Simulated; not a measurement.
Zone-centre phonon calculation of Mg6ZrGa (Amm2, 8 atoms in the cell) at several settings

```
Mg6ZrGa
1.0
    4.88647     0.00000     0.00000
    0.00000     3.20073     5.50489
    0.00000    -3.20073     5.50489
Mg Zr Ga
6 1 1
Direct
  0.00000   0.33406   0.82864
  0.00000   0.82864   0.33406
  0.00000   0.33391   0.33391
  0.50000   0.16614   0.66662
  0.50000   0.66662   0.16614
  0.50000   0.16754   0.16754
  0.00000   0.82403   0.82403
  0.50000   0.67908   0.67908
```

Base: the program with PBEsol, default PAW files made with PBE. Its settings: basis.ecutwfc = 420 eV; kpoints.mp_grid.grid = 4 3 3; kpoints.mp_grid.shift = 0.5 0.5 0.5; hamiltonian.xc = pbesol; hamiltonian.pseudopotentials = {kind: paw} (the program's default PAW files); scf.occupations.method = fermi_dirac; scf.occupations.width = 0.136 eV. Starting volume 21.52 Å³ per atom.

Each line gives the change from the base single point and the result:

- hamiltonian.xc: pbesol → lda; scf.convergence.dr2_threshold: default (1e-07 eV in the single point, 1e-11 eV in the phonon run) → 0.0001 eV; phonons.method: default → dfpt [DFT, LDA (PW92), plane waves, default PAW files made with PBE]: zone-centre frequencies (cm⁻¹; negative means imaginary) 0, 0, 0, 44, 79, 84, 109, 122, 129, 134, 155, 172, 172, 180, 201, 202, 204, 214, 221, 223, 227, 236, 245, 278.
- hamiltonian.xc: pbesol → lda; phonons.method: default → dfpt [DFT, LDA (PW92), plane waves, default PAW files made with PBE]: zone-centre frequencies (cm⁻¹; negative means imaginary) 0, 0, 0, 44, 79, 84, 109, 122, 129, 134, 155, 172, 172, 180, 201, 202, 204, 214, 221, 223, 227, 236, 245, 278.

The starting cell comes from a database of computed structures (which also holds hypothetical and non-ambient phases and stackings), without a prior relaxation at this level.

The frequencies belong to this unrelaxed cell. It is a metal, so there is no LO-TO splitting to add.

Left out of this page: 1 run of the series outside the window shown, repeating another row's setting, or not comparable.

Keys are those of the program.
